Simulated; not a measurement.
**Er on the Zr site in metastable polar orthorhombic ZrO2**

All values below come from PBE, PAW (plane waves to 420 eV). Cell: 96 sites, 2×2×2 repeats of a cell of 12 atoms; final energies on a 2×2×2 shifted mesh. Site at the start: the Zr site. Energies of charged states are corrected for periodic images (point charge plus alignment at distant sites). Dielectric constants: PBE linear response of the host. Finite-size and sampling errors can reach tenths of an eV here.  Spin–orbit coupling is left out, and no Hubbard U is applied to the open shells. Each state is the lowest found from its start.

Charges with a result: +1, 0, −1, −2. Others weren't obtained, and one of them could lie lower, also by skipping a charge.

```
charge  moment (μB)  point group  largest move off a lattice site (Å)  image correction with alignment (eV)
------  -----------  -----------  -----------------------------------  ------------------------------------
+1†             5.0            –                                 0.11                                  0.07
0               4.0           C1                                 0.11                                  0.00
−1              3.0           C1                                 0.16                                  0.00
−2†      fractional            –                                 0.20                                  0.09
```

† Not settled in this cell, so no level is given: charge +1: carriers not clearly localised, level within 0.1 eV of a band edge or past it; charge −2: fractional moment, a level filled in part.

Point groups are those of the whole cell at tolerances of 0.03 and 0.1 Å ("near" where only the looser one holds); none is given for unsettled states.

Transition levels above the valence-band maximum: ε(0/−1) = 0.23 eV. With a charge missing or unsettled, these needn't be thermodynamic levels.

Flagged in the runs: a host whose relaxation on this sampling wasn't shown to rest, a strain field that reaches the edge of the cell.

All states together cost very roughly 10 core-hours.
